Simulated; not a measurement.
## CdSe: biaxial strain +0.60 %, plane normal [001], relaxed out of plane

Consider CdSe in the wurtzite structure (space group P6_3mc, No. 186; a = 4.3019 Å, c = 7.0210 Å). Axes: x lies along a and z along c of the hexagonal cell.

It is then changed as follows: tensile biaxial strain of 0.60 % in the plane normal to [001], as in epitaxy on a mismatched substrate; the out-of-plane cell vector and the atoms relax.

Method: plane-wave PAW DFT at the PBEsol level (unnamed code 420 eV), no spin-orbit coupling. Γ-centred 9×9×5 mesh, Fermi–Dirac width 0.05 eV.

```csv
quantity,base,changed,shift
space group,P6_3mc (No. 186),P6_3mc (No. 186),–
shortest interatomic distance,2.633 Å,2.639 Å,+0.0069 Å
"pressure (mean of the normal stresses, compression positive)",0.00 GPa,-0.33 GPa,-0.33 GPa
band gap,0.54 eV,0.54 eV,+0.005 eV
gap character,direct at Γ,direct at Γ,–
width of the top valence band,1.75 eV,1.71 eV,-0.04 eV
electron mass,0.055 mₑ (at Γ),"0.052 mₑ out of plane, 0.055 mₑ in plane (at Γ)",–
"valence-band top at Γ (three highest levels, from the VBM)","0.00, 0.00, -0.05 eV","0.00, 0.00, -0.01 eV",–
out-of-plane strain,–,-0.54 %,–
```

Effective masses come from finite differences of ±0.01 Å⁻¹. Semilocal Kohn–Sham gaps tend to fall short of experiment. Stability against distortions was not tested.
